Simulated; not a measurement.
# A computed series for Li2Se: response to strain

Consider Li2Se in the anti-fluorite structure (space group Fm-3m, No. 225; a = 6.0063 Å).

Strains are applied to the cell and any free atomic positions relax.

The values are results of plane-wave PAW DFT at the PBE level (unnamed code 420 eV), no spin-orbit coupling, not measurements.

Notes on the quantities. energy relative to the base: free energy F.

```json
[
 {"isotropic strain (%)": "-3", "energy relative to the base (meV/atom)": "16.8"},
 {"isotropic strain (%)": "-2.5", "energy relative to the base (meV/atom)": "11.5"},
 {"isotropic strain (%)": "-1", "energy relative to the base (meV/atom)": "1.8"},
 {"isotropic strain (%)": "-0.5", "energy relative to the base (meV/atom)": "?"},
 {"isotropic strain (%)": "0", "energy relative to the base (meV/atom)": "0.0"},
 {"isotropic strain (%)": "0.5", "energy relative to the base (meV/atom)": "0.4"},
 {"isotropic strain (%)": "1", "energy relative to the base (meV/atom)": "1.7"},
 {"isotropic strain (%)": "1.5", "energy relative to the base (meV/atom)": "3.7"},
 {"isotropic strain (%)": "2.5", "energy relative to the base (meV/atom)": "9.9"}
]
```

### Question
Fit ΔE = Aε² + Bε³ (ε in %) to the rows shown and predict the withheld row.

### Answer
Least squares on the printed values gives A = 1.71 and B = -0.051 meV/atom (largest residual 0.0 meV/atom); this predicts 0.4 meV/atom, and the run gives 0.4 meV/atom, in agreement.

No phonon test of stability was made.
